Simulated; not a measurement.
Starting structure for a constructed model of the (111) surface of fcc Ir, a layer of Ag in place of the second plane (bottom of the slab: a bare face, its two planes held).

```yaml
crystal:
  lattice:
    - [2.73720, 0.00000, 0.00000]
    - [-1.36860, 2.37048, 0.00000]
    - [0.00000, 0.00000, 27.50000]
  atoms:
    - { symbol: Ir, position: [0.33333, 0.66667, 0.29595] }
    - { symbol: Ir, position: [0.66667, 0.33333, 0.37722] }
    - { symbol: Ir, position: [0.00000, 0.00000, 0.45849] }
    - { symbol: Ir, position: [0.33333, 0.66667, 0.53976] }
    - { symbol: Ag, position: [0.66667, 0.33333, 0.62190] }
    - { symbol: Ir, position: [0.00000, 0.00000, 0.70405] }
```

Level of theory: PBE (plane waves to 420 eV, PAW).

Model: 6-atom slab, 11.2 Å thick at the start with caps and adatoms (thin: gaps and levels are the slab's own), 16x16x1 mesh, Fermi-Dirac 0.1 eV, dipole correction, 2 atoms held, the rest relaxed; held to the start's symmetry, so lower structures may exist; no spin, no spin-orbit, no U. Held atoms (counted from 1): 1, 2.

Which atoms move most when this structure relaxes, how far, and what energy is gained?

the energy falls by 0.15 eV. In PBE it is, or lies within 0.01 eV a 1x1 cell of, the lowest of the 2 structures of its composition computed so far; subsurface sites and larger cells were not tried. Moves over a fifth of the largest (Å, atoms counted from 1):

```json
[
 {"atom": "Ir6", "Δx": "0.00", "Δy": "0.00", "Δz": "0.27"},
 {"atom": "Ag5", "Δx": "0.00", "Δy": "0.00", "Δz": "0.12"},
 {"atom": "Ir4", "Δx": "0.00", "Δy": "0.00", "Δz": "-0.06"}
]
```

Path of the relaxation:

```csv
step,E − E_final (eV),largest force component (eV/Å)
1,0.154,1.337
2,0.038,0.845
3,0.000,0.052
4,0.000,0.006
```
